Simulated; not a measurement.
Consider a periodic stack without vacuum, hcp Ti (0 0 1) on corundum In2O3 (0 0 1) (film strained to the substrate, faces as cut): substrate slab In12O18, film Ti16, surface cells [[0, 1], [-1, 0]] and [[-2, -2], [0, -2]], film strained by -5.1 and -5.1 %, faces In/In and Ti/Ti as cut (like faces can put a slab off its formula). Its start:

```yaml
crystal:
  lattice:
    - [5.57570, 0.00000, 0.03965]
    - [2.78785, 4.82870, -0.01889]
    - [-0.96747, 0.98679, 25.45661]
  atoms:
    - { symbol: In, position: [0.69757, 0.60275, 0.10870] }
    - { symbol: In, position: [0.04129, 0.93089, 0.12617] }
    - { symbol: In, position: [0.37468, 0.26571, 0.03202] }
    - { symbol: In, position: [0.38826, 0.25195, 0.20031] }
    - { symbol: O, position: [0.01746, 0.28798, 0.16382] }
    - { symbol: O, position: [0.77430, 0.24900, 0.06287] }
    - { symbol: O, position: [0.71396, 0.89624, 0.16410] }
    - { symbol: O, position: [0.98422, 0.67168, 0.06595] }
    - { symbol: O, position: [0.40868, 0.59244, 0.16383] }
    - { symbol: O, position: [0.33952, 0.88269, 0.05916] }
    - { symbol: In, position: [0.07599, 0.90470, 0.29732] }
    - { symbol: In, position: [0.41500, 0.23348, 0.32437] }
    - { symbol: In, position: [0.72838, 0.58178, 0.22825] }
    - { symbol: In, position: [0.76495, 0.55500, 0.39566] }
    - { symbol: O, position: [0.38952, 0.59529, 0.35945] }
    - { symbol: O, position: [0.10385, 0.54142, 0.26199] }
    - { symbol: O, position: [0.09072, 0.19196, 0.35944] }
    - { symbol: O, position: [0.40178, 0.94421, 0.26192] }
    - { symbol: O, position: [0.79060, 0.89397, 0.35916] }
    - { symbol: O, position: [0.69968, 0.24353, 0.26190] }
    - { symbol: In, position: [0.45038, 0.21115, 0.48420] }
    - { symbol: In, position: [0.78996, 0.53493, 0.52301] }
    - { symbol: In, position: [0.10345, 0.88224, 0.42030] }
    - { symbol: In, position: [0.21583, 0.82697, 0.58196] }
    - { symbol: O, position: [0.77767, 0.92783, 0.54963] }
    - { symbol: O, position: [0.47691, 0.83654, 0.45879] }
    - { symbol: O, position: [0.75186, 0.21399, 0.66161] }
    - { symbol: O, position: [0.78318, 0.24540, 0.45525] }
    - { symbol: O, position: [0.30855, 0.39274, 0.56219] }
    - { symbol: O, position: [0.05952, 0.55667, 0.45827] }
    - { symbol: Ti, position: [0.55598, 0.10586, 0.60787] }
    - { symbol: Ti, position: [0.59317, 0.62637, 0.66781] }
    - { symbol: Ti, position: [0.11890, 0.16217, 0.67954] }
    - { symbol: Ti, position: [0.00151, 0.74621, 0.68665] }
    - { symbol: Ti, position: [0.52544, 0.23822, 0.72235] }
    - { symbol: Ti, position: [0.49388, 0.80544, 0.76730] }
    - { symbol: Ti, position: [0.01260, 0.33360, 0.78140] }
    - { symbol: Ti, position: [0.98363, 0.84339, 0.79079] }
    - { symbol: Ti, position: [0.86756, 0.93811, 0.89583] }
    - { symbol: Ti, position: [0.83263, 0.45998, 0.88866] }
    - { symbol: Ti, position: [0.33917, 0.94256, 0.87519] }
    - { symbol: Ti, position: [0.48622, 0.35495, 0.82280] }
    - { symbol: Ti, position: [0.86074, 0.26860, 0.98906] }
    - { symbol: Ti, position: [0.86695, 0.76461, 0.99267] }
    - { symbol: Ti, position: [0.34466, 0.38009, 0.92459] }
    - { symbol: Ti, position: [0.36168, 0.79624, 0.98322] }
```

The start was prepared with a machine-learned potential, and the result is one local minimum, with the in-plane cell held and forces under 0.04 eV/Å; the film can end far from its bulk form.

Level of theory: PBE (plane waves to 420 eV, PAW). No spin–orbit coupling; the runs are not spin-polarised; PBE gaps are too small against experiment. Its k-point mesh 6×6×1, Fermi–Dirac width 0.05 eV.

Problem. Predict the relaxed interface.

Solution. 
- interface area = 26.9 Å²
- period = 25.69 Å
- gaps between the outermost planes at the two interfaces = -1.32 and 1.05 Å
- In–Ti contacts across the interfaces within 1.22 times the sum of covalent radii = 19, mean 3.18 Å
- O–Ti contacts across the interfaces within 1.22 times the sum of covalent radii = 9, mean 2.00 Å
